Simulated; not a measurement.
ZnSe: response to strain

Consider ZnSe in the zinc blende structure (space group F-43m, No. 216; a = 5.568 Å). Axes: x, y, z lie along the cube axes.

Strains are applied to the cell and any free atomic positions relax; under biaxial strain the out-of-plane vector relaxes too.

The values are results of DFT with LDA, PAW potentials and a 420 eV plane-wave cutoff, no spin-orbit coupling, not measurements.

Candidates:
(a) biaxial strain −3.00 %, plane normal [001], relaxed out of plane
(b) biaxial strain −0.50 %, plane normal [001], relaxed out of plane
(c) biaxial strain +1.00 %, plane normal [001], relaxed out of plane

Notes on the quantities. in-plane stress: mean in-plane stress (compression positive).

Q: Order them by in-plane stress, highest first.

A: (a) biaxial strain −3.00 %, plane normal [001], relaxed out of plane (+2.8 GPa), (b) biaxial strain −0.50 %, plane normal [001], relaxed out of plane (+0.4 GPa), (c) biaxial strain +1.00 %, plane normal [001], relaxed out of plane (-0.8 GPa)

Whether these cells are dynamically stable was not tested.
